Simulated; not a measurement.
Band structure of the (111) slab of TiPbO3 (cut from a parent of space group no. 99; 15 atoms in the cell).

```
PbTiO3
1.0
    5.42342     0.00000     0.00000
    2.71171     5.03013     0.00000
    0.00000     0.00000    22.63620
Ti Pb O
3 3 9
Direct
  0.48316   0.46534   0.40026
  0.12847   0.17472   0.50233
  0.77378   0.88410   0.60440
  0.14593   0.13980   0.35342
  0.79124   0.84917   0.45549
  0.43655   0.55855   0.55756
  0.33715   0.25736   0.44228
  0.83715   0.25736   0.44228
  0.33657   0.75851   0.44244
  0.98246   0.96674   0.54435
  0.48246   0.96674   0.54435
  0.98189   0.46789   0.54451
  0.62777   0.67611   0.64642
  0.12777   0.67611   0.64642
  0.62720   0.17726   0.64658
```

Level of theory: PBE, PAW files (plane waves).

Settings: kpoints.mp_grid.grid = 4 4 1; hamiltonian.xc = pbe; hamiltonian.pseudopotentials = {kind: paw} (the program's default PAW files); scf.occupations.method = cold; scf.occupations.width = 0.136 eV; kpoints.band_path.npoints = 6.

The starting cell comes from a database of computed structures (which also holds hypothetical and non-ambient phases and stackings), without a prior relaxation at this level. The slab is cut from that crystal, and its faces are unrelaxed. Its lattice was rescaled in the plane by a random factor within 2.5 % of one. Spin-orbit coupling is off. Spin polarisation is off, so a magnetic state, if there is one, cannot be reached. The two faces of this cut differ, and no dipole correction was used.

Levels in eV from the Fermi level, bands 63 to 70:
```csv
point,63,64,65,66,67,68,69,70
Γ,-0.58,-0.04,0.06,0.31,0.45,0.52,0.93,1.49
X,-0.62,-0.47,-0.32,-0.13,-0.02,0.09,0.70,1.09
A1,-0.62,-0.47,-0.32,-0.13,-0.02,0.09,0.70,1.09
Y,-0.63,-0.34,-0.23,-0.19,0.29,0.38,0.55,1.24
```

Bands cross the Fermi level along this path, so the cell is metallic at this level.

Keys are those of the program.
